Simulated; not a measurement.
## Amorphous germanium telluride (Ge₁₆Te₃₂)

A CHGNet melt-quench gave the starting glass, which DFT then relaxed. The hot cell started wider than the set density and was brought back towards it in steps. It is the lowest in DFT energy of 4 quenches. It is a model cell: composition and starting density were chosen by hand, and all elements were melted together. The geometry includes D3(BJ) dispersion.

The numbers are results of PBE-D3(BJ), scalar-relativistic without spin-orbit coupling, PAW (unnamed code default set, large-core Te) (plane waves to 420 eV), not measurements. Geometry, pressure, stress and energy are those of the PBE run. Its sampling: a 2×2×2 Γ-centred mesh; Fermi-Dirac width 0.05 eV; no spin polarisation. The levels at the Fermi energy are partly filled. A closed spacing in one fast-quenched cell at PBE doesn't show the material to be a metal.

| Property | Value |
|---|---|
| Number of atoms in the cell | 48 |
| Density (volume relaxed, with D3(BJ)) | 6.30 g/cm³ |
| Volume per atom | 28.80 Å³ |
| Pressure on a 2×2×2 Γ-centred mesh | 0.67 GPa |
| Largest force and stress component on that mesh (the relaxation ran on one k-point at (1/4, 1/4, 1/4)) | 0.57 eV/Å and 0.8 GPa |
| Energy relative to rhombohedral GeTe + trigonal Te (lowest mix at this level among the phases computed, not always the ambient ones) | 0.183 eV/atom |
| Gap on a 2×2×2 Γ-centred mesh (PBE) | within the smearing (under twice its width) |

Neighbours within Ge-Ge 2.85 Å, Ge-Te 3.14 Å, Te-Te 3.31 Å count as bonded.

```yaml
Mean coordination of Ge: 4.12 (4 with 3, 6 with 4, 6 with 5)
Mean coordination of Te: 3.88 (11 with 3, 16 with 4, 3 with 5, 2 with 6)
Mean Te-Te bond: 3.074 Å (spread 0.122 Å, 32 counted)
Mean Ge-Te bond: 2.868 Å (spread 0.092 Å, 60 counted)
```

Its density started from a set value of 5.52 g/cm³. The quench (nominally 42 K/ps over its main leg) was far faster than any real one, so the model tends to hold more defects than a real film. Values belong to this one cell and scatter from quench to quench. Volume and shape were free in the relaxation. Stress components on the final sampling reach 0.8 GPa. On a 2×2×2 Γ-centred mesh force components of up to 0.57 eV/Å stay, since the relaxation ran on one k-point at (1/4, 1/4, 1/4).
